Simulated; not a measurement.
MoS2: response to strain

The reference is MoS2 (space group P6_3/mmc, No. 194; a = 3.109 Å, c = 11.709 Å; layered, stacked along the Cartesian z axis). Axes: x lies along a and z along c of the hexagonal cell.

Strains are applied to the cell and any free atomic positions relax; under biaxial strain the out-of-plane vector relaxes too.

Level of theory: plane-wave PAW DFT at the PBEsol-D3(BJ) level (unnamed code 420 eV), no spin-orbit coupling.

```json
[
 {"biaxial strain, plane normal [001], relaxed out of plane (%)": "0", "out-of-plane strain (%)": "0.00"},
 {"biaxial strain, plane normal [001], relaxed out of plane (%)": "0.6", "out-of-plane strain (%)": "-0.21"},
 {"biaxial strain, plane normal [001], relaxed out of plane (%)": "1.2", "out-of-plane strain (%)": "?"},
 {"biaxial strain, plane normal [001], relaxed out of plane (%)": "1.8", "out-of-plane strain (%)": "-0.60"},
 {"biaxial strain, plane normal [001], relaxed out of plane (%)": "2.4", "out-of-plane strain (%)": "-0.80"},
 {"biaxial strain, plane normal [001], relaxed out of plane (%)": "3", "out-of-plane strain (%)": "-0.99"}
]
```

Fit ε⊥ = −νε + γε² (strains in %) to the rows shown and predict the withheld row.

Least squares on the printed values gives ν = 0.34 (the biaxial Poisson response) and γ = 0.005 (largest residual 0.01 %); this predicts -0.41 %, and the run gives -0.41 %, in agreement.

No phonon test of stability was made.
